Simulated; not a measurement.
**Effect of biaxial strain +0.50 %, plane normal [001], relaxed out of plane on InAs**

The reference is InAs in the zinc blende structure (space group F-43m, No. 216; a = 6.026 Å). Axes: x, y, z lie along the cube axes.

The change: biaxial strain +0.50 %, plane normal [001], relaxed out of plane (Cartesian); in-plane vectors clamped, the third vector and the atoms free.

Computed with plane-wave PAW DFT at the LDA level (unnamed code 420 eV), no spin-orbit coupling. Γ-centred 10×10×10 mesh, Fermi–Dirac width 0.05 eV.

| quantity | base | changed | shift |
|---|---|---|---|
| volume per atom | 27.35 Å³ | 27.47 Å³ | +0.12 Å³ |
| shortest interatomic distance | 2.609 Å | 2.613 Å | +0.004 Å |
| energy relative to the base (free energy F) | 0 meV/atom | +0.3 meV/atom | +0.3 meV/atom |
| pressure (mean of the normal stresses, compression positive) | 0.0 GPa | -0.3 GPa | -0.3 GPa |
| band gap | zero | zero | – |
| valley order (the lowest conduction-band minima on the path, energy above the VBM, named in the base's zone) | – | Γ 0.05 eV (a p-like level split off by the strain, not the s-like valley); L along [1-1-1] 0.81 eV; X along [001] 1.40 eV; X along [100] 1.45 eV | – |
| out-of-plane strain (rough) | – | -0.57 % | – |

Final structure (turned so that z lies along the plane normal):

```
CELL_PARAMETERS angstrom
      4.28237     0.00000     0.00000
      0.00000     4.28237     0.00000
      2.14118    -2.14118     2.99576
ATOMIC_POSITIONS crystal
  In 0.00000 0.00000 0.00000
  As 0.75000 0.75000 0.50000
```

Without a gap, meshes like the base's 10×10×10 leave anisotropic stresses uncertain by several tenths of a GPa, and small strain energies with them. Whether these cells are dynamically stable was not tested. All final runs are without spin polarisation. Gaps under 0.05 eV, about the width of the smearing, are given as zero. At this level the band order at Γ is inverted: the s-like level, which is the conduction-band minimum in real InAs, lies about 0.4 eV below the top of the p-like levels in both cells. The zero gap is thus a failure of LDA, as real InAs is a semiconductor with a direct gap.
